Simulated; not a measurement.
What biaxial strain +2.00 %, plane normal [001], relaxed out of plane does to Mo

The parent structure is Mo in the bcc (W type) structure (space group Im-3m, No. 229; a = 3.1611 Å; relaxed with 0.1 eV smearing). Axes: x, y, z lie along the cube axes.

Now apply this change: tensile biaxial strain of 2.00 % in the plane normal to [001], as in epitaxy on a mismatched substrate; the out-of-plane cell vector and the atoms relax.

Calculations: PBE, no spin-orbit coupling. Γ-centred 29×29×29 mesh, Fermi–Dirac width 0.1 eV.

```json
[
 {"quantity": "volume per atom", "base": "15.79 Å³", "changed": "16.21 Å³", "shift": "+0.42 Å³"},
 {"quantity": "space group", "base": "Im-3m (No. 229)", "changed": "I4/mmm (No. 139)", "shift": "–"},
 {"quantity": "shortest interatomic distance", "base": "2.738 Å", "changed": "2.762 Å", "shift": "+0.0247 Å"},
 {"quantity": "energy relative to the base (free energy F)", "base": "0 meV/atom", "changed": "+19 meV/atom", "shift": "+19 meV/atom"},
 {"quantity": "pressure (mean of the normal stresses, compression positive)", "base": "0.0 GPa", "changed": "-6.3 GPa", "shift": "-6.3 GPa"},
 {"quantity": "band gap", "base": "zero", "changed": "zero", "shift": "–"},
 {"quantity": "out-of-plane strain", "base": "–", "changed": "-1.33 %", "shift": "–"},
 {"quantity": "ratio −ε⊥/ε∥", "base": "–", "changed": "0.67", "shift": "–"}
]
```

Cost of the whole job for the changed cell (relaxation, final SCF and bands): very roughly 60 core-seconds.

No phonon test of stability was made. The final runs are not spin-polarised.
